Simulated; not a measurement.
Base system: LaRu2 in the cubic Laves (MgCu2 type) structure (space group Fd-3m, No. 227; a = 7.601 Å). Axes: x, y, z lie along the cube axes.

Level of theory: PBEsol, spin-orbit coupling left out.

Perturbation: an isotropic linear strain of +1.62 %; the atoms relax in the strained cell.

**Question.** Predict the stress tensor and what it implies for the stiffness.

**Answer.** Stress of the strained cell less that of the base (GPa, compression positive):
```
   -7.0     0.0     0.0
    0.0    -7.0     0.0
    0.0     0.0    -7.0
```

Then B = −ΔP/(ΔV/V₀) with ΔV/V₀ = 0.0494 gives secant stiffness values (nonlinear terms included at this strain): B ≈ 141 GPa.

As a check, the harmonic strain energy −½ V₀ Δσ:ε is 19 meV/atom; the computed energy rise is 20 meV/atom.

Stability against distortions was not tested. All final runs are without spin polarisation.
